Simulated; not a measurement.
Unnamed-code run on a (001) slab of WSi2 (cut from a parent of space group no. 139; 6 atoms in the cell): self-consistent single point.

Level of theory: PBE (plane waves, PAW; the unnamed code).

The change in words: vacuum of 4 angstrom (first run: 14 Å). Reference geometry:
```
CELL_PARAMETERS angstrom
      3.20037     0.00000     0.00000
      0.00000     3.20037     0.00000
      0.00000     0.00000    20.47942
ATOMIC_POSITIONS crystal
  Si 0.50000 0.50000 0.65819
  Si 0.00000 0.00000 0.34181
  W  0.00000 0.00000 0.59530
  Si 0.00000 0.00000 0.46760
  Si 0.50000 0.50000 0.53240
  W  0.50000 0.50000 0.40470
```

Reference input (self-consistent single point, DFT, PBE, plane waves, default PAW files): basis.ecutwfc = 30.9 Ry; kpoints.mp_grid.grid = 9 9 1; hamiltonian.xc = pbe; hamiltonian.pseudopotentials = {kind: paw} (the program's default PAW files); scf.occupations.method = gaussian; scf.occupations.width = 0.0073 Ry. This run's input differs from it in these lines:

Unnamed-code input:
```diff
@@ -4,10 +4,10 @@
     - [0.000000, 3.200370, 0.000000]
-    - [0.000000, 0.000000, 20.479417]
+    - [0.000000, 0.000000, 10.479401]
   atoms:
-    - { symbol: Si, position: [0.500000, 0.500000, 0.658193] }
-    - { symbol: Si, position: [0.000000, 0.000000, 0.341807] }
-    - { symbol: W, position: [0.000000, 0.000000, 0.595295] }
-    - { symbol: Si, position: [0.000000, 0.000000, 0.467597] }
-    - { symbol: Si, position: [0.500000, 0.500000, 0.532398] }
-    - { symbol: W, position: [0.500000, 0.500000, 0.404699] }
+    - { symbol: Si, position: [0.500000, 0.500000, 0.809149] }
+    - { symbol: Si, position: [0.000000, 0.000000, 0.190851] }
+    - { symbol: W, position: [0.000000, 0.000000, 0.686231] }
+    - { symbol: Si, position: [0.000000, 0.000000, 0.436676] }
+    - { symbol: Si, position: [0.500000, 0.500000, 0.563314] }
+    - { symbol: W, position: [0.500000, 0.500000, 0.313758] }
 basis:
```

Output (repeated stretches shortened):

```
SCF iter   1: F=—  HF=-23311.873353 eV  |F-HF|=—  |Δ(HF+E_count)|=         —  Δρ=4.86e-3  dr2=1.21e-1  ethr=1.77e-3  ⟨swp⟩=8.1  Hψ=2246  notcnv=0
all-band conjugate gradients solve this SCF's bands
preconditioner: auto → LDOS
SCF iter   2: F=—  HF=-23311.867951 eV  |F-HF|=—  |Δ(HF+E_count)|=   5.40e-3  Δρ=2.49e-3  dr2=2.80e-2  ethr=2.74e-4  ⟨swp⟩=2.1  Hψ=730  notcnv=0  defer=13
   [... lines left out ...]
SCF iter   4: F=—  HF=-23311.863111 eV  |F-HF|=—  |Δ(HF+E_count)|=   4.89e-4  Δρ=2.17e-4  dr2=1.57e-4  ethr=9.96e-6  ⟨swp⟩=2.3  Hψ=583  notcnv=0  defer=13
SCF iter   5: F=—  HF=-23311.863113 eV  |F-HF|=—  |Δ(HF+E_count)|=   1.21e-6  Δρ=6.16e-5  dr2=9.90e-6  ethr=3.56e-7  ⟨swp⟩=2.1  Hψ=574  notcnv=0  defer=13
SCF iter   6: F=—  HF=-23311.863143 eV  |F-HF|=—  |Δ(HF+E_count)|=   3.06e-5  Δρ=1.73e-5  dr2=6.39e-7  ethr=2.25e-8  ⟨swp⟩=2.2  Hψ=689  notcnv=0  defer=1
SCF iter   7: F=-23311.863143 eV  HF=-23311.863143 eV  |F-HF|=1.48e-8  |Δ(HF+E_count)|=   3.97e-8  Δρ=4.15e-6  dr2=3.95e-8  ethr=2.27e-10  ⟨swp⟩=12.1  Hψ=2182  notcnv=0
SCF 1 converged in 7 iterations: F = -23311.863143 eV  dr2 = 3.95e-8
Free energy (F): -23311.863143 eV
Internal energy: -23311.844513 eV  (E = F + TS)
E sigma→0 (E₀):  -23311.853828 eV
Entropy (-TS):   -0.018631 eV (-3.105 meV/atom)
Fermi energy:    11.386686 eV
--- Forces (eV/Å), atoms counted from 1 ---
  atom   1  Si    -0.00000000     0.00000000     0.34205260
  atom   2  Si    -0.00000000     0.00000000    -0.34205260
  atom   3  W      0.00000000     0.00000000    -0.31530405
  atom   4  Si     0.00000000     0.00000000     0.35599783
  atom   5  Si     0.00000000     0.00000000    -0.35599783
  atom   6  W      0.00000000     0.00000000     0.31530405
--- Stress (GPa, compression-positive) ---
        0.847746       0.000000       0.000000
        0.000000       0.847746       0.000000
        0.000000       0.000000      -1.989706
  P = ⅓ Tr σ = -0.0981 GPa (-0.981 kbar)
  The stress holds the Pulay correction. Without it, at fixed plane waves, as pw.x and ABINIT print it: P = -0.1323 GPa
```

The run converged in 7 iterations. Against the reference run the free energy goes down by 19.1 meV/atom and the largest force goes from 0.256 to 0.356 eV/Å.

The starting cell has typed, rounded lattice constants, without a prior relaxation at this level. The slab is cut from that crystal, and its faces are unrelaxed. Its lattice was rescaled by up to half a per cent. Spin-orbit coupling is off. Spin polarisation is off.
